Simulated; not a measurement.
The reference is AlAs in the zinc blende structure (space group F-43m, No. 216; a = 5.728 Å). Axes: x, y, z lie along the cube axes.

Level of theory: PBE, no spin-orbit coupling, earlier PAW set.

Base values:

* **Band gap**: 1.50 eV

Modification: a pure shear with ε_yz = ε_zy = 0.0210, atoms relaxed at fixed cell.

Question: How does this affect the energy relative to the base?

Answer: The energy rises by 6.6 meV/atom.

Question: What does the calculation give for the band gap after the change?

Answer: The band gap shrinks by 0.269 eV, from 1.50 eV to 1.24 eV.

The cells carry an imposed strain or load. Gaps are Kohn–Sham eigenvalue differences; semilocal functionals usually give less than the measured gap. No phonon test of stability was made.
